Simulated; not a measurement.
# A computed series for Mg2Ge: response to strain

Take Mg2Ge in the anti-fluorite structure (space group Fm-3m, No. 225) as the base.

```
Mg2Ge
1.0
    0.00000     3.18222     3.18222
    3.18222     0.00000     3.18222
    3.18222     3.18222     0.00000
Ge Mg
1 2
Direct
  0.00000   0.00000   0.00000
  0.25000   0.25000   0.25000
  0.75000   0.75000   0.75000
```

Cartesian axes are those of the cell as printed.

Strains are applied to the cell and any free atomic positions relax.

Level of theory: PBEsol (plane waves to 420 eV, PAW, no spin-orbit coupling).

Notes on the quantities. energy relative to the base: free energy F.

```tsv
change	pressure	energy relative to the base	shortest interatomic distance	band gap
base	0.0 GPa	0 meV/atom	2.756 Å	0.08 eV
isotropic strain −1.42 %	2.5 GPa	+6.7 meV/atom	2.717 Å	zero
isotropic strain +0.54 %	-0.82 GPa	+0.9 meV/atom	2.771 Å	0.10 eV
uniaxial strain ε_zz = +4.73 %	-2.2 GPa	+16 meV/atom	2.800 Å	zero
tensor shear ε_xz = +2.74 %	0.1 GPa	+8.5 meV/atom	2.716 Å	zero
```

Stability against distortions was not tested. The final runs are not spin-polarised. Gaps under 0.05 eV, about the width of the smearing, are given as zero. A zero or small gap of Mg2Ge can be the functional's error rather than a property of the material.

The program is a code for electronic structure.
